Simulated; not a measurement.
**Effective masses and thermopower of BN (I-4m2)**

Input:

```
BN
1.0
    0.00000     1.79885     1.82519
    1.79885     0.00000     1.82519
    1.79885     1.79885     0.00000
B N
1 1
Direct
  0.00000   0.00000   0.00000
  0.25000   0.25000   0.25000
```

These are PBE, rigid bands (plane waves, PAW, scalar-relativistic) values and carry that method's errors. Condition of this run: uniaxial stress along [001] of -9 GPa (compression positive) (the target of the relaxation). Cell: cell and atoms relaxed with PBEsol, then loaded as said.

```json
{
  "band_gap": "4.34 eV",
  "electron conductivity mass (300 K, dilute)": "0.46 (x), 0.46 (y), 0.31 (z) mₑ",
  "hole conductivity mass (300 K, dilute)": "0.63 (x), 0.63 (y), 0.64 (z) mₑ",
  "effective density of states N_c (300 K)": "1.5e19 cm⁻³",
  "effective density of states N_v (300 K)": "4.6e19 cm⁻³",
  "density_of_states_mass_electrons": "0.70 mₑ",
  "density_of_states_mass_holes": "1.50 mₑ",
  "Seebeck coefficient, n-type 1e19 cm⁻³, 300 K": "-252 μV/K",
  "best n-type power factor at 300 K for τ = 10 fs (best axis; densities from 1e16 to 1e21 cm⁻³ tried, whether or not they can be reached)": "7.6 μW/(cm·K²) at 3e19 cm⁻³",
  "Seebeck coefficient, p-type 1e19 cm⁻³, 300 K": "348 μV/K"
}
```

Rigid bands; masses and Seebeck coefficients take one relaxation time τ for all states and one kind of carrier; polarons and phonon drag are left out. Spin-orbit coupling is left out. Geometry: cell and atoms relaxed with PBEsol.
